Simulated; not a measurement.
## Element substitutions in AlP

Take AlP in the zinc blende structure (space group F-43m, No. 216; a = 5.4705 Å) as the base.

Each row replaces one element on all its sites; cell and atoms are relaxed.

Method: PBEsol/PAW, spin-orbit coupling left out.

| case | lattice parameter a | band gap |
|---|---|---|
| base | 5.471 Å | 1.45 eV |
| Al → Bi | 6.406 Å | zero |
| Al → B | 4.520 Å | 1.11 eV |
| P → Ga | 5.835 Å | zero |

No phonon test of stability was made. As relaxed here, BiP and AlGa are hypothetical phases, not in the database extracts checked. The final runs are not spin-polarised.
